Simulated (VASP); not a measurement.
CdTe: transverse stress against strain

CdTe (zinc blende, F-43m, 34.080 Å³/atom and stress up to 0.24 GPa in the relaxed cell, cube axes along x, y and z) under an equal strain ε along x and y, with z held. PBEsol in VASP (plane waves, PAW), 480 eV, 8×8×8 Γ-centred mesh, Gaussian smearing 0.05 eV; ions are relaxed, or left where forces stay under 0.02 eV/Å, within the symmetry of each cell. Stress is positive for a compressed cell.

Here s stands for strain and y for stress zz.

| strain (%) | stress zz (GPa) |
|---|---|
| -3.00 | ? |
| -1.50 | 1.45 |
| -1.00 | 1.02 |
| -0.50 | 0.62 |
| 0.00 | 0.24 |
| 0.50 | -0.11 |
| 1.00 | -0.45 |
| 1.50 | -0.77 |

Question: Using a straight line, estimate the missing y at s = -3.00 from the other rows, showing the fit.

Answer: Means: s 0, y 0.286. About the means, the sum of products is -5.1650 and the sum of squares of s is 7.0000; the slope is their ratio. Least squares gives y = 0.286 - 0.7379·s. Residuals (row less fit): 0.057, -0.004, -0.035, -0.046, -0.027, 0.002, 0.051; standard error 0.045 (degrees of freedom: 5). The slope gives the elastic constant 2C12 = 74 ± 2 GPa (± standard error of the fit, which holds the terms cut off). At the withheld row, y = 0.286 - 0.7379 × (-3.0) = 2.500 GPa. The calculation gives 2.89 GPa, 0.390 GPa above the prediction (10.7 % of the range of y in the table). The row lies outside the fitted rows, so this is an extrapolation. From the scatter of the fitted rows alone, a prediction at this place has a standard error of 0.069 GPa, so the miss is 5.7 times that.

A polynomial of degree 2 through the 12 other runs of the series gives 2.86 there, so most of the miss is curvature that the fit leaves out. Spin-orbit coupling is left out, which can shift these values for the heavy elements here. Rows are the converged runs of the series near zero and its far end, less any whose ions stayed unrelaxed beside relaxed ones; series whose fitted rows scatter by over a few per cent of the range, as at a crossing or softening among them, aren't shown in this form. Most that stay on the fit to the last digits aren't either.
